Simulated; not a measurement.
This input is the reference run, PbS (space group Cmcm, No. 63; a cell from a computed database, its experimental status unchecked; a molecular crystal), computed with PBE-D3(BJ) (PAW; 420 eV plane waves; no spin-orbit coupling):

Input:
```yaml
crystal:
  lattice:
    - [2.0558650118, -5.8132569901, 0]
    - [2.0558650118, 5.8132569901, 0]
    - [0, 0, 4.2681588017]
  atoms:
    - { symbol: Pb, position: [0.8731936273, 0.1268063727, 0.75] }
    - { symbol: Pb, position: [0.1268063727, 0.8731936273, 0.25] }
    - { symbol: S, position: [0.6406335192, 0.3593664808, 0.75] }
    - { symbol: S, position: [0.3593664808, 0.6406335192, 0.25] }
basis: { ecutwfc: 420, ecutrho_ratio: 4, xc_grid: 2, fft_grid_basis: typed }
kpoints: { mp_grid: { grid: [9, 9, 8] } }
hamiltonian:
  xc: pbe
  dispersion: d3bj
  pseudopotentials: { kind: paw }
scf: { occupations: { method: fermi_dirac, width: 0.05 }, convergence: { dr2_threshold: 0.0000000004 } }
output: { forces: true, stress: true }
checkpoint: { write: state.ck, write_every: 1000 }
```

Write the input for this change: the symmetric strain tensor [-0.0027 -0.0025 0.0028; -0.0025 -0.0060 -0.0143; 0.0028 -0.0143 0.0154]; the atoms relax in the strained cell.


Input:
```yaml
crystal:
  lattice:
    - [2.0648473187, -5.7835171107, 0.088885997]
    - [2.0357810338, 5.7732377856, -0.0773731529]
    - [0.0119508446, -0.0610346709, 4.3338884472]
  atoms:
    - { symbol: Pb, position: [0.8731936273, 0.1268063727, 0.75] }
    - { symbol: Pb, position: [0.1268063727, 0.8731936273, 0.25] }
    - { symbol: S, position: [0.6406335192, 0.3593664808, 0.75] }
    - { symbol: S, position: [0.3593664808, 0.6406335192, 0.25] }
basis: { ecutwfc: 420, ecutrho_ratio: 4, xc_grid: 2, fft_grid_basis: typed }
kpoints: { mp_grid: { grid: [9, 9, 8] } }
hamiltonian:
  xc: pbe
  dispersion: d3bj
  pseudopotentials: { kind: paw }
scf: { occupations: { method: fermi_dirac, width: 0.05 }, convergence: { dr2_threshold: 0.0000000004 } }
relax: { f_tol: 0.005, max_steps: 50 }
output: { forces: true, stress: true }
checkpoint: { write: state.ck, write_every: 1000 }
```
This is the input that was run.

Stability against distortions was not tested. The D3 term's C6 switches between coordination references near this geometry, which can add small steps to energies. This is not the structure that PbS has at room temperature and ambient pressure.
